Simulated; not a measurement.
An input (PBEsol, no spin-orbit coupling):

Input:
```yaml
crystal:
  lattice:
    - [3.8151212311, 0, 0]
    - [1.9075606156, 3.3039919047, 0]
    - [1.9075606156, -1.1013306349, 3.0382835761]
  atoms:
    - { symbol: K, position: [0, 0, 0] }
    - { symbol: F, position: [0, 0.5, 0.5] }
basis: { ecutwfc: 420, ecutrho_ratio: 4, xc_grid: 2, fft_grid_basis: typed }
kpoints: { mp_grid: { grid: [11, 11, 11] } }
hamiltonian:
  xc: pbesol
  dispersion: none
  pseudopotentials: { kind: paw }
scf: { occupations: { method: fermi_dirac, width: 0.05 } }
relax: { f_tol: 0.005, max_steps: 50, cell: { stress_tol: 0.01, fix: [a, b, gamma] } }
output: { forces: true, stress: true }
checkpoint: { write: state.ck, write_every: 1000 }
```

Q: Which symmetry and how many k-points will the program report, and about how many plane waves at Γ?

A: Space group R-3m (ITA 166) with 12 operations, k-points 146 of 1331, and 737 plane waves at Γ.

Q: And the final pressure?

A: -0.57 GPa (compression positive).

The cells carry an imposed strain or load. No phonon test of stability was made. The cell was made from KF in the rock salt structure (space group Fm-3m, No. 225) by this change: biaxial strain +1.67 %, plane normal [111], relaxed out of plane.
